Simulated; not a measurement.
La(W,Mo)N3: La$_{4}$MoW$_{3}$N$_{12}$

A 20-atom cell of La(W,Mo)N3 started in the polar rhombohedral perovskite structure, site fractions W 0.750, Mo 0.250, short-range order -0.33 in the first shell of the mixed sites (0 is random, a negative value favours unlike neighbours), space group P1 at the end.

Levels used, each named beside its values: PBE (plane waves to 420 eV, PAW); PBE with spin-orbit coupling (plane waves to 420 eV, PAW); HSE06 (plane waves to 420 eV, PAW). Geometries and values that name no level are of the first. Values not marked SOC have no spin–orbit coupling; the runs are not spin-polarised. Its k-point mesh 4×4×3, Fermi–Dirac width 0.01 eV. HSE06 ran on meshes of its own (3×3×2); its edges and gaps are taken over the mesh and over extra points off it, mostly where PBE has its edges.

```
Quantity                                                                                                                                                                                                                       Value
--------------------------------------------------  --------------------------------------------------------------------------------------------------------------------------------------------------------------------------------
volume per atom                                                                                                                                                                                                             13.12 Å³
La–N bonds                                                                                                                                                                              2.869 Å on average, from 2.555 to 3.182 (48)
La–W bonds                                                                                                                                                                              3.493 Å on average, from 3.478 to 3.512 (24)
N–W bonds                                                                                                                                                                               2.052 Å on average, from 1.879 to 2.226 (18)
La–Mo bonds                                                                                                                                                                              3.494 Å on average, from 3.450 to 3.526 (8)
check of the structure type                         not passed: over a tenth of the atoms count other neighbours than the ideal type within 1.2 times their shortest bond (scaled by covalent radii), so no mixing enthalpy is given
PBE gap over the mesh and listed points off it                                                                                                                                                                               1.19 eV
HSE06 gap (3×3×2 mesh)                                                                                                                                                                                                       1.94 eV
PBE+SOC gap over the mesh and listed points off it                                                                                                                                                                           1.14 eV
```

```
La4MoW3N12
1.0
   -2.85227    -1.64633    -4.65548
   -2.85240     4.94013    -0.00032
    5.70670     3.29482    -4.65756
La W Mo N
4 3 1 12
Direct
  0.42996   0.49992   0.96555
  0.93231   0.99996   0.46581
  0.42938   0.50064   0.46488
  0.93091   0.99953   0.96540
  0.93316   0.49940   0.71541
  0.43143   0.00067   0.21717
  0.93080   0.49974   0.21548
  0.43689   0.00034   0.71856
  0.16690   0.27405   0.16933
  0.66770   0.77710   0.66947
  0.89023   0.44804   0.44629
  0.39204   0.94806   0.94526
  0.11702   0.77571   0.22121
  0.61335   0.27740   0.72157
  0.88974   0.55284   0.94620
  0.39146   0.05381   0.44519
  0.61613   0.72341   0.22138
  0.11195   0.22177   0.72220
  0.66724   0.22551   0.16817
  0.16788   0.72211   0.66870
```
